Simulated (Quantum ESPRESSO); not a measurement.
Density of states of CoGa (P1, 2 atoms in the cell).

```yaml
crystal:
  lattice:
    - [2.88000, 0.00000, 0.00000]
    - [0.00000, 2.88000, 0.00000]
    - [0.00000, 0.00000, 2.88000]
  atoms:
    - { symbol: Ga, position: [0.49909, 0.50901, 0.48662] }
    - { symbol: Co, position: [0.00091, 0.99099, 0.01338] }
```

Method of the run: PBE, GBRV 1.5 ultrasoft (PBE) pseudopotentials (plane waves; Quantum ESPRESSO).

SCF settings: ecutwfc = 50 Ry; ecutrho = 400 Ry; occupations = smearing; smearing = gaussian; degauss = 0.0073499 Ry; potentials = {Ga: ga_pbe_v1.4.uspp.F.UPF, Co: co_pbe_v1.2.uspp.F.UPF}; K_POINTS = automatic 9 9 9 1 1 1; conv_thr = 1e-10 Ry. Keys of the DOS step: nscf.calculation = nscf; nscf.occupations = tetrahedra_lin; nscf.nbnd = 25; nscf.startingwfc = random; nscf.diago_thr_init = 1e-06; nscf.diagonalization = cg; nscf.K_POINTS = automatic 14 14 14 0 0 0; projwfc.x.filpdos = pdos; projwfc.x.DeltaE = 0.05 eV; projwfc.x.ngauss = 0; projwfc.x.degauss = 0.01 Ry.

The starting cell has typed, rounded lattice constants, without a prior relaxation at this level. Its atoms were displaced at random from the sites of space group no. 221. Spin polarisation is off.

Total DOS (both spins), as means of the tabulated values in each energy bin; the zero is the program's Fermi level or highest filled level, and the curve is cut to this window:

```
E (eV) | states/eV/cell
    -7.75 | ### 0.48
    -7.25 | ## 0.33
    -6.75 | ### 0.49
    -6.25 | ### 0.45
    -5.75 | ### 0.46
    -5.25 | ## 0.34
    -4.75 | ### 0.50
    -4.25 | ##### 0.79
    -3.75 | ######## 1.39
    -3.25 | ######## 1.32
    -2.75 | ############ 2.02
    -2.25 | ########### 1.85
    -1.75 | ###################### 3.68
    -1.25 | ############################## 5.09
    -0.75 | ################ 2.70
    -0.25 | ###### 0.94
     0.25 | ########## 1.70
     0.75 | ##### 0.92
     1.25 | ### 0.53
     1.75 | ## 0.40
     2.25 | #### 0.65
     2.75 | ##### 0.86
```

Around zero the curve holds about 1.2 states/eV/cell.
